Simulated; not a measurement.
Starting structure for a constructed model of the (111) surface of fcc Ni, ferromagnetic, a layer of Sn in place of the third plane (bottom of the slab: a bare face, its two planes held).

```
CELL_PARAMETERS angstrom
      2.48857     0.00000     0.00000
     -1.24429     2.15517     0.00000
      0.00000     0.00000    26.50000
ATOMIC_POSITIONS crystal
  Ni 0.33333 0.66667 0.30491
  Ni 0.66667 0.33333 0.38159
  Ni 0.00000 0.00000 0.45827
  Sn 0.33333 0.66667 0.53834
  Ni 0.66667 0.33333 0.61841
  Ni 0.00000 0.00000 0.69509
```

Computed with PBE (plane waves to 420 eV, PAW).

Slab: 6 atoms, 10.3 Å thick at the start (thin: gaps and levels are the slab's own); k 17x17x1, smearing 0.1 eV, dipole-corrected; 2 atoms held, the rest relaxed; start symmetry kept, larger cells not searched; spin-polarised, no spin-orbit, no U. Held atoms (counted from 1): 1, 2.

Which atoms move most when this structure relaxes, how far, and what energy is gained?

the energy falls by 0.29 eV. The run ends with a moment of 2.6 μB a cell. In PBE it lies 0.12 eV a 1x1 cell over the lowest computed structure of the same composition (a layer of Sn in place of the second plane). Moves over a fifth of the largest (Å, atoms counted from 1):

```json
[
 {"atom": "Ni5", "Δx": "0.00", "Δy": "0.00", "Δz": "0.61"},
 {"atom": "Ni6", "Δx": "0.00", "Δy": "0.00", "Δz": "0.60"},
 {"atom": "Sn4", "Δx": "0.00", "Δy": "0.00", "Δz": "0.31"}
]
```

Path of the relaxation:

```csv
step,E − E_final (eV),largest force component (eV/Å)
1,0.293,1.101
2,0.113,0.570
3,0.027,0.202
4,0.002,0.038
6,0.000,0.006
```
